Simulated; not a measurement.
# (Zr,Si)O2: Zr7O16Si

A 24-atom cell of (Zr,Si)O2 started in the polar orthorhombic (Pca2_1) structure, site fractions Zr 0.875, Si 0.125, short-range order -0.14 among the nearest mixed sites (0 is random, a negative value favours unlike neighbours), space group P1 at the end, its cell sheared by up to 3° against the end member's.

Methods: PBE (plane waves to 420 eV, PAW); HSE06 (plane waves to 420 eV, PAW). Geometries and values that name no level are of the first. Scalar-relativistic, without spin–orbit coupling; PBE gaps are too small against experiment. Its k-point mesh 4×2×4, Fermi–Dirac width 0.01 eV. HSE06 ran on meshes of its own (3×2×3); its edges and gaps are taken over the mesh and over extra points off it, mostly where PBE has its edges.

```
Property                                                                                                                                                                                                                            Result
--------------------------------------------------------  --------------------------------------------------------------------------------------------------------------------------------------------------------------------------------
volume per atom                                                                                                                                                                                                                   11.53 Å³
O–Zr bonds (within 1.22 times the sum of covalent radii)                                                                                                                                      2.196 Å on average, from 1.990 to 2.911 (49)
O–Si bonds (within 1.22 times the sum of covalent radii)                                                                                                                                       1.678 Å on average, from 1.654 to 1.708 (4)
check of the structure type                               not passed: over a tenth of the atoms count other neighbours than the ideal type within 1.2 times their shortest bond (scaled by covalent radii), so no mixing enthalpy is given
PBE gap over the mesh and listed points off it                                                                                                                                                                                     3.22 eV
HSE06 gap (3×2×3 mesh)                                                                                                                                                                                                             4.78 eV
```

```xyz
24
Lattice="5.3166 0.1209 -0.0587 0.2309 10.1854 0.2720 -0.0541 0.1374 5.1166" Properties=species:S:1:pos:R:3 pbc="T T T"
Zr     3.0313     3.7771     1.5497
Zr     2.9467     9.0039     1.5677
Si     5.2710     4.4728     4.2355
Zr     5.3079     9.1400     4.1067
Zr     2.3906     1.5439     3.7597
Zr     2.7562     6.5862     4.2290
Zr     0.0228     1.4605     1.2010
Zr     0.3850     6.5325     1.6451
O      4.8369     4.9748     0.5925
O      4.6806    10.0196     0.7189
O      3.8536     4.8433     3.3567
O      3.4989     9.9674     3.3311
O      0.6915     0.3083     2.9251
O      1.0147     5.3520     3.4756
O      1.7552     0.3641     0.3803
O      2.1421     5.4972     0.8700
O      1.5169     2.6800     2.2289
O      1.7253     7.7696     2.8654
O      0.7841     2.8141    -0.4075
O      1.3862     7.8262     0.3159
O      3.5808     2.5079     0.0973
O      4.0342     7.5736     0.3826
O      4.0722     2.3146     2.6099
O      4.3957     7.5924     2.9410
```
